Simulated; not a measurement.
Consider the strain energy of MgTe, cell A over cell B. The value is E(A) − E(B), in meV per atom.

A: MgTe (wurtzite, P6₃mc), 4 atoms in the cell, strained: lattice held at the given values, k-point mesh 8×8×4 on the run's own vectors.
```
MgTe
1.0
    4.40659     0.00000     0.00000
   -2.20330     3.81622     0.00000
    0.00000     0.00000     7.58657
Mg Te
2 2
Cartesian
  0.00000   2.54415   7.60673
  2.20330   1.27207   3.81344
  0.00000   2.54415   2.78687
  2.20330   1.27207   6.58015
```

B: MgTe (wurtzite, P6₃mc), 4 atoms in the cell, strained: lattice held at the given values, k-point mesh 8×8×4 on the run's own vectors.
```xyz
4
Lattice="4.5902 0.0000 0.0000 -2.2951 3.9752 0.0000 0.0000 0.0000 7.4378" Properties=species:S:1:pos:R:3 pbc="T T T"
Mg     0.0000     2.6502     7.4116
Mg     2.2951     1.3251     3.6927
Te     0.0000     2.6502     2.7782
Te     2.2951     1.3251     6.4971
```

All numbers come from an electronic-structure code, plane waves with PAW, the program's default PAW set, cutoff 420 eV. The structures are at rest with PBE, within the held lattices; other levels are single points on them. HSE06 runs on coarser k-point meshes, mended by the PBE difference between the two meshes. Neutral cells; Fermi-Dirac smearing of at most 0.05 eV in the solids, energies taken to zero width. The lattices are those relaxed with PBE or held as stated, so at other levels the solids can be strained, which adds to the spread. A dispersion term (D3(BJ), or D4 for r2SCAN) was computed beside these levels and is taken off wherever the name lacks it. No zero-point or thermal terms. The runs are scalar-relativistic, without spin-orbit coupling.

Task: Estimate the value that HSE06 returns for this input.

Result: 20 meV/atom for A less B, so MgTe (wurtzite, P6₃mc) (B) lies lower.

Task: List the value at the remaining levels and say how far they part.

Result: 
```
Functional  value (meV/atom)  less HSE06
----------  ----------------  ----------
PBE                       29           9
```

The levels shown span 9 meV/atom, from HSE06 (20) to PBE (29).
